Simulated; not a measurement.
**Mg2Si, response to strain**

Base system: Mg2Si (space group Fm-3m, No. 225).

```
Mg2Si
1.0
    0.00000     3.18221     3.18221
    3.18221     0.00000     3.18221
    3.18221     3.18221     0.00000
Si Mg
1 2
Direct
  0.00000   0.00000   0.00000
  0.25000   0.25000   0.25000
  0.75000   0.75000   0.75000
```

Cartesian axes are those of the cell as printed.

Strains are applied to the cell and any free atomic positions relax; under biaxial strain the out-of-plane vector relaxes too; under stress the whole cell relaxes.

The values are results of plane-wave PAW DFT at the PBE level (unnamed code 420 eV), scalar-relativistic without spin-orbit coupling, earlier PAW set, not measurements.

Notes on the quantities. pressure: mean of the normal stresses, compression positive; energy relative to the base: free energy F.

```csv
change,smallest direct gap,pressure,band gap,energy relative to the base,space group
base,1.84 eV,0.0 GPa,0.22 eV,0 meV/atom,Fm-3m (No. 225)
"biaxial strain −3.77 %, plane normal [111], relaxed out of plane",–,3.7 GPa,zero,+26 meV/atom,R-3m (No. 166)
"biaxial strain −0.74 %, plane normal [111], relaxed out of plane",1.87 eV,0.64 GPa,0.18 eV,+0.9 meV/atom,R-3m (No. 166)
"biaxial strain −0.73 %, plane normal [111], relaxed out of plane",1.87 eV,0.63 GPa,0.18 eV,+0.9 meV/atom,R-3m (No. 166)
isotropic strain +5.53 %,___,-6.26 GPa,0.17 eV,+85 meV/atom,Fm-3m (No. 225)
"uniaxial stress, 2 GPa tension along x",___,–,0.17 eV,+2.6 meV/atom,I4/mmm (No. 139)
```

Q: What belongs in the blanks?

A: 
- isotropic strain +5.53 %, smallest direct gap: 0.93 eV
- uniaxial stress, 2 GPa tension along x, smallest direct gap: 1.73 eV

The mesh was chosen for an insulator and is coarse for the gapless case. Beyond what the load breaks, stability against distortions was not tested. The final runs are not spin-polarised. A zero or small gap of Mg2Si can be the functional's error rather than a property of the material.
